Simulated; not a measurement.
A structure of C 3C slid on a glide plane off equilibrium:

```xyz
12
Lattice="2.5255 0.0000 0.0000 -1.2627 2.1871 0.0000 0.0000 0.5832 12.3722" Properties=species:S:1:pos:R:3 pbc="T T T"
C      0.0000     0.0000     0.0000
C      0.0000     0.0000     1.5465
C      0.0000     1.4581     2.0620
C      0.0000     1.4581     3.6086
C      0.0000     2.9162     4.1241
C      0.0000     2.9162     5.6706
C      0.0000     0.0000     6.1861
C      0.0000     0.0000     7.7326
C      0.0000     1.4581     8.2481
C      0.0000     1.4581     9.7947
C      0.0000     2.9162    10.3102
C      0.0000     2.9162    11.8567
```

Level of theory: PBE (plane waves to 420 eV, PAW). No spin–orbit coupling. Its k-point mesh 9×9×2, Fermi–Dirac width 0.01 eV.

Problem. What forces act on the atoms (eV/Å, in the order given)?

Solution. 
```tsv
atom	Fx	Fy	Fz
C1	0.000	-1.960	4.943
C2	0.000	-0.351	-0.033
C3	0.000	0.175	0.095
C4	0.000	-0.025	-0.007
C5	0.000	0.005	0.005
C6	0.000	-0.004	0.000
C7	0.000	0.004	0.000
C8	0.000	-0.005	-0.005
C9	0.000	0.025	0.007
C10	0.000	-0.175	-0.095
C11	0.000	0.351	0.033
C12	0.000	1.960	-4.943
```
